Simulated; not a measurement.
The parent structure is GaN in the rock salt structure (space group Fm-3m, No. 225; a = 4.2195 Å; a model cell).

The change: a negative pressure, −1 GPa.

Levels (PAW): PBEsol (420 eV, no spin-orbit coupling); PBEsol+SOC (420 eV, noncollinear with spin-orbit coupling).

The geometry is relaxed with PBEsol.

* **PBEsol pressure**: -1.00 GPa
* **PBEsol lowest conduction level above the VBM at special points**: X 0.51 eV; Γ 2.22 eV; K 3.10 eV; U 3.10 eV
* **PBEsol smallest direct gap**: 2.75 eV

Task: What does PBEsol+SOC give at this geometry for the pressure, lowest conduction level above the VBM at special points and smallest direct gap?

Result: The pressure stays essentially unchanged (-1.00 GPa against -1.02 GPa); the lowest conduction level above the VBM at special points becomes X 0.52 eV; Γ 2.22 eV; K 3.10 eV; U 3.10 eV (PBEsol: X 0.51 eV; Γ 2.22 eV; K 3.10 eV; U 3.10 eV); the smallest direct gap falls by 0.02 eV (2.75 eV → 2.73 eV).

Single points use the geometry relaxed with PBEsol. Differences between runs with and without spin-orbit coupling are approximate. Load acts through the strain it causes; cell and atoms are relaxed under it. No phonon test of stability was made. The base started in Pnma and relaxed to Fm-3m at this level. This is not the structure that GaN has at room temperature and ambient pressure.
